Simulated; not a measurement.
Take LaFePO (space group P4/nmm, No. 129; a = 3.883 Å, c = 8.375 Å; non-magnetic; a cell from a computed database, its experimental status unchecked) as the base. Axes: x, y, z lie along a, b, c of the conventional cell.

All numbers come from PBEsol, without spin-orbit coupling.

Strains are applied to the cell and any free atomic positions relax; under biaxial strain the out-of-plane vector relaxes too.

One change was made to it. Results:

The shortest interatomic distance drops by 0.3 pm, from 220.3 pm to 220.0 pm; the pressure (mean of the normal stresses, compression positive) is still 0.0 GPa.

**Question.** Which of these changes matches the shifts?
A. biaxial strain +4.19 %, plane normal [001], relaxed out of plane
B. tensor shear ε_xz = −0.66 %
C. isotropic strain +0.47 %

**Answer.** B, tensor shear ε_xz = −0.66 %. For comparison, the pressure in the other runs: biaxial strain +4.19 %, plane normal [001], relaxed out of plane gives -6.2 GPa; isotropic strain +0.47 % gives -1.6 GPa.

Without a gap, meshes like the base's 12×12×6 leave anisotropic stresses uncertain by several tenths of a GPa, and small strain energies with them. Stability against distortions was not tested. Starting moments died away, wholly or in part, for the base; another magnetic solution may exist. No Hubbard U is applied and the magnetic state is the run's own (LaFePO not spin-polarised; LaFePO non-magnetic); other magnetic orders, which need larger cells, were not tried and can change the gap. The final runs are not spin-polarised.
